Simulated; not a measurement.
Reference: Ir (Fm-3m), PBEsol, DFPT electron-phonon coupling, linearised Boltzmann equation (plane waves, PAW, scalar-relativistic); axes and stresses refer to this cell.

```
Ir
1.0
    0.00000     1.91493     1.91493
    1.91493     0.00000     1.91493
    1.91493     1.91493     0.00000
Ir
1
Direct
  0.00000   0.00000   0.00000
```

- electron-phonon coupling λ = 0.40
- resistivity at 300 K = 4.4 μΩ·cm
- logarithmic mean phonon energy = 18.4 meV

Q: Change: functional PBE, with the cell relaxed anew. What happens to electron-phonon coupling λ, resistivity at 300 K, logarithmic mean phonon energy?

A: electron-phonon coupling λ goes to 0.42, a move of 5 % that is no larger than the two runs' mesh errors together; resistivity at 300 K increases to 4.9 μΩ·cm; logarithmic mean phonon energy decreases to 17.4 meV.

Metals; harmonic phonons alone scatter; means over directions. Halving the electron mesh moves these values by up to 6 %; q meshes are mostly untested. Spin-orbit coupling is left out unless a row names it.
